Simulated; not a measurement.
Consider the formation energy of the neutral Te_i in Te (P3₁21). Reaction: 82 Te (P3₁21) → cell A.

Cell A: a supercell of 81 sites of Te (P3₁21) with Te off the lattice sites (4 Te at 2.75–3.14 Å); atoms over 4.5 Å from these centres sit 0.41 Å off their sites on average, so the host itself has distorted; spin state with PBE: run without spin, k-point mesh 2×2×2.
```
Te
1.0
   12.94743     0.00000     0.00000
   -6.47372    11.21281     0.00000
    0.00000     0.00000    17.91149
Te
82
Direct
  0.09785   0.00139   0.11182
  0.00089   0.10173   0.22033
  0.24157   0.24116   0.00022
  0.09161   0.99713   0.44400
  0.99765   0.09130   0.55651
  0.23115   0.23404   0.33167
  0.10273   0.00076   0.78047
  0.00183   0.09742   0.88876
  0.23457   0.23086   0.66889
  0.09795   0.32863   0.10392
  0.00143   0.42140   0.21568
  0.23653   0.56884   0.99906
  0.09128   0.32859   0.44428
  0.00005   0.42664   0.55592
  0.23046   0.56985   0.32847
  0.09678   0.33193   0.77615
  0.00120   0.42780   0.88662
  0.23974   0.57278   0.66765
  0.09928   0.66257   0.10730
  0.00773   0.76276   0.21675
  0.23587   0.90522   0.00513
  0.09863   0.66636   0.44506
  0.99358   0.75571   0.55458
  0.23763   0.90448   0.33377
  0.09325   0.66407   0.77767
  0.00281   0.76255   0.89042
  0.23305   0.90240   0.66829
  0.42834   0.00083   0.11385
  0.33243   0.09633   0.22435
  0.56931   0.23612   0.00135
  0.42693   0.99973   0.44460
  0.32903   0.09112   0.55620
  0.57312   0.23932   0.33292
  0.42243   0.00133   0.78463
  0.32940   0.09759   0.89652
  0.57054   0.23068   0.67177
  0.43162   0.33378   0.11154
  0.33037   0.42830   0.22158
  0.57170   0.57123   0.00022
  0.41550   0.31824   0.44357
  0.31838   0.41512   0.55704
  0.57640   0.56689   0.31355
  0.42895   0.33015   0.77886
  0.33425   0.43116   0.88892
  0.56812   0.57640   0.68670
  0.42774   0.66552   0.10993
  0.33174   0.76265   0.22009
  0.56718   0.90379   0.00139
  0.41179   0.66628   0.44211
  0.32785   0.76503   0.55866
  0.56851   0.90148   0.33341
  0.42730   0.66972   0.78272
  0.32904   0.76565   0.89137
  0.56368   0.92730   0.67967
  0.76298   0.00223   0.11019
  0.66439   0.09263   0.22289
  0.90552   0.23528   0.99528
  0.75592   0.99316   0.44599
  0.66661   0.09835   0.55552
  0.90247   0.23240   0.33228
  0.76319   0.00719   0.78365
  0.66306   0.09879   0.89313
  0.90492   0.23728   0.66671
  0.76622   0.32844   0.10909
  0.67023   0.42668   0.21768
  0.90423   0.56667   0.99910
  0.76520   0.32764   0.44200
  0.66669   0.41227   0.55831
  0.92791   0.56339   0.32072
  0.76321   0.33143   0.78032
  0.66605   0.42733   0.89051
  0.90208   0.56832   0.66712
  0.76783   0.66575   0.10654
  0.67093   0.76554   0.21269
  0.90836   0.90791   0.00028
  0.79324   0.66103   0.40899
  0.66291   0.79331   0.59146
  0.90585   0.90781   0.32892
  0.76634   0.67063   0.78784
  0.66625   0.76734   0.89391
  0.90906   0.90571   0.67176
  0.59943   0.59987   0.49992
```

Reference: Te (P3₁21), 81 atoms in the cell, the relaxed perfect crystal repeated, atoms not moved again, k-point mesh 2×2×2 on the run's own vectors.

Plane-wave PAW calculations with the program, its PAW set soft_1, cutoff 420 eV. The structures are at rest with PBE+D3(BJ), within the held lattices; other levels are single points on them. Neutral cells; Fermi-Dirac smearing of at most 0.05 eV in the solids, energies taken to zero width. The lattices are those relaxed with PBE+D3(BJ), so at other levels the solids can be strained. Larger cells are relaxed on a coarser mesh till forces fall under 0.03 eV/Å, which some starts already meet. A dispersion term (D3(BJ), or D4 for r2SCAN) was computed beside these levels and is taken off wherever the name lacks it. Nuclei at rest; no vibrational terms. No structure search was made; lower ones may exist. Spin-orbit coupling is left out. Values are for these cell sizes. Mesh and cell size may move defect energies by 0.1 eV or more. The host distorts throughout a defect's cell, so the value holds the energy of that distortion too.

Problem. What is the computed value (PBE)?

Solution. 3.16 eV, for 82 Te (P3₁21) → cell A.
